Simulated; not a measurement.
# Zinc-blende KI (model structure): enthalpy of formation by level of theory

No measured value is used here.

```tsv
level (code)	value (eV/atom)
LDA	-1.327
PBE	-1.413
PBEsol	-1.352
r²SCAN	-1.574
HSE06	(withheld)
PBE0	(withheld)
```

Fill in the missing entries.


- HSE06, value (eV/atom): -1.537
- PBE0, value (eV/atom): -1.560

Density-functional levels without +SOC have no spin–orbit coupling, which shifts binding energies of heavy elements. HSE06, PBE0: exact exchange on metals is sensitive to the k mesh and can open a false gap. Values are at the level's own equilibrium cell; PBE0 at the r²SCAN cell. The program's density-functional and Hartree–Fock values are scalar-relativistic unless marked +SOC, with PAW data made under PBE.

A model structure was made by putting elements into a prototype or built by hand; it is no filed structure, need not be a known phase, and can be a saddle point held by its symmetry.
